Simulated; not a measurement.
Co on the Nb site in metastable rock-salt NbN (start: the Nb site; 64-site cell, 4×4×4 shifted sampling), Nb-rich (Δμ(Nb) = 0.00 eV, Δμ(Co) = -0.43 eV, bounded by Nb7Co6 (R-3m); only phases computed here count, gases as isolated molecules at 0 K). Method: PBE, PAW (plane waves to 420 eV). In charge state 0 (moment 2.0 μB) the formation energy is 2.75 eV. The crystal has 4.63 × 10^22 Nb sites per cm³.

Question: Estimate the equilibrium concentration at 900 K in the dilute limit, leaving out vibrational entropy and degeneracy.

Answer: kT = 0.0776 eV; c = N exp(−E_f / kT) = 4.63 × 10^22 × exp(−35.5) ≈ 2 × 10^7 cm^-3. An error of 0.2 eV in E_f moves this by a factor of 13.
